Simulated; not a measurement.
A zone-centre phonon calculation of InSe (R3m, 4 atoms in the cell) with the program.

Method of the run: LDA (PW92), default PAW files made with PBE (plane waves).

```xyz
4
Lattice="2.0132 1.1623 8.5655 -2.0132 1.1623 8.5655 0.0000 -2.3247 8.5655" Properties=species:S:1:pos:R:3 pbc="T T T"
In     0.0000     0.0000     2.8356
In     0.0000     0.0000     0.0470
Se     0.0000     0.0000    15.9244
Se     0.0000     0.0000    21.2203
```

Reference input (self-consistent single point, DFT, LDA (PW92), plane waves, default PAW files made with PBE): basis.ecutwfc = 420 eV; kpoints.mp_grid.grid = 7 7 7; hamiltonian.xc = lda; hamiltonian.pseudopotentials = {kind: paw} (the program's default PAW files); scf.occupations.method = fixed. This run's input differs from it in these lines:

```diff
@@ -19,6 +19,6 @@
   occupations: { method: fixed }
-output:
-  forces: true
-  eigenvalues: true
-  stress: true
+phonons:
+  method: dfpt
+  dielectric: true
+  rigid_motions: translations
```

Output (repeated stretches shortened):

```
SCF iter   1: F=—  HF=-21682.718382 eV  |F-HF|=—  |Δ(HF+E_count)|=         —  Δρ=6.75e-3  dr2=5.66e-2  ethr=1.77e-3  ⟨swp⟩=5.0  Hψ=12861  notcnv=0  defer=400
all-band conjugate gradients solve this SCF's bands
preconditioner: auto → Resta (q_TF=auto, 2.416 Å⁻¹)
SCF iter   2: F=—  HF=-21682.704238 eV  |F-HF|=—  |Δ(HF+E_count)|=   1.41e-2  Δρ=2.81e-3  dr2=5.41e-3  ethr=9.76e-5  ⟨swp⟩=3.0  Hψ=6400  notcnv=0  defer=400
   [... lines left out ...]
SCF iter   7: F=—  HF=-21682.703034 eV  |F-HF|=—  |Δ(HF+E_count)|=   5.84e-8  Δρ=3.01e-6  dr2=1.46e-8  ethr=3.20e-10  ⟨swp⟩=2.0  Hψ=5285  notcnv=0  defer=115
SCF iter   8: F=—  HF=-21682.703034 eV  |F-HF|=—  |Δ(HF+E_count)|=   9.00e-9  Δρ=1.21e-6  dr2=3.59e-9  ethr=2.52e-11  ⟨swp⟩=2.0  Hψ=6285  notcnv=0  defer=115
SCF iter   9: F=—  HF=-21682.703034 eV  |F-HF|=—  |Δ(HF+E_count)|=   1.20e-9  Δρ=4.00e-7  dr2=2.71e-10  ethr=6.18e-12  ⟨swp⟩=2.0  Hψ=6285  notcnv=0  defer=115
SCF iter  10: F=-21682.703034 eV  HF=-21682.703034 eV  |F-HF|=7.28e-12  |Δ(HF+E_count)|=  1.75e-10  Δρ=1.18e-7  dr2=2.51e-11  ethr=1.00e-12  ⟨swp⟩=11.8  Hψ=20982  notcnv=0
SCF 1 converged in 10 iterations: F = -21682.703034 eV  dr2 = 2.51e-11
DFPT response loops at Γ: preconditioner auto → Resta (q_TF=auto, 2.416 Å⁻¹)  ε∞=10.1 (no band partly filled) …
── the response to a field inside a basis, on 14×14×14 k-points: an SCF that follows is theirs, and a resumed run solves both again ──
Crystal: 4 atoms, lattice volume = 120.262 Å³
Bands: 30, of which v1, the nominal top of the filled ones, is band 29 counted from 1 (28 counted from 0)
k-points: 280
Initial density: handed on by an earlier stage of this run
Initial wavefunctions: pseudopotential atomic-orbital guess (no wavefunctions were taken with the density)
Eigensolver: Dense (280 Hₖ)
   [... lines left out ...]
WARN: field response: ε∞ stands inside a basis, on 14×14×14 points …
Free energy (F): -21682.703034 eV
Fermi energy:    6.410166 eV
   [... lines left out ...]
        101.02      1             0.0001
   [... 6 lines left out ...]
  optical modes at Γ + LO–TO along q̂ = [0.0000, 0.0000, 1.0000]:
      ω (cm⁻¹)  modes    IR ((D/Å)²/amu)
         39.48      2             0.0005
        101.03      1             0.0000
        168.55      2             0.1000
        171.50      2            11.1662
        191.07      1             1.0358
        217.39      1             0.0005
```

The run's two self-consistency loops took 14 iterations together.

Summary of the result:
Free energy E − TS (on the zero of these files): -21682.7030 eV
Top of the valence band (on the code's own zero): 6.41 eV
Gap on the k-point mesh: 0.59 eV
Zone-centre frequencies (cm⁻¹; negative means imaginary): 0, 0, 0, 39, 39, 101, 169, 169, 172, 172, 186, 217
ε∞, with the field response solved on 14×14×14 k-points (xx, yy, zz): 8.33, 8.33, 9.59
Born charges from the same field response (mean of the diagonal, e): In 1.94, In 1.93, Se -1.95, Se -1.92

The starting cell comes from a database of computed structures (which also holds hypothetical and non-ambient phases and stackings), without a prior relaxation at this level. Its lattice was rescaled by up to half a per cent. The frequencies listed for the zone centre hold no LO-TO term.

Cost on one core of a shared machine: roughly 20 min.

Keys are those of the program.
